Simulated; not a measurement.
Start from BeS in the zinc blende structure (space group F-43m, No. 216; a = 4.876 Å).

Method: PBE (PAW; 420 eV plane waves; scalar-relativistic without spin-orbit coupling), earlier PAW set.

For the base:

- Smallest direct gap = 5.61 eV
- Band gap = 3.15 eV
- Gap character = indirect, Γ → X

Modification: every Be is replaced by Ba, then cell and atoms are relaxed.

Tabulated Pauling electronegativity and covalent radius: Be 1.57, 0.96 Å; Ba 0.89, 2.15 Å.

Task: How does this affect the smallest direct gap, band gap and gap character?

Result: The smallest direct gap drops by 2.19 eV (5.61 eV → 3.42 eV); the band gap shrinks by 0.40 eV to 2.75 eV; the gap character changes from indirect, Γ → X to indirect, W → Γ.

Stability against distortions was not tested. As relaxed here, BaS is a hypothetical phase, not in the database extracts checked.
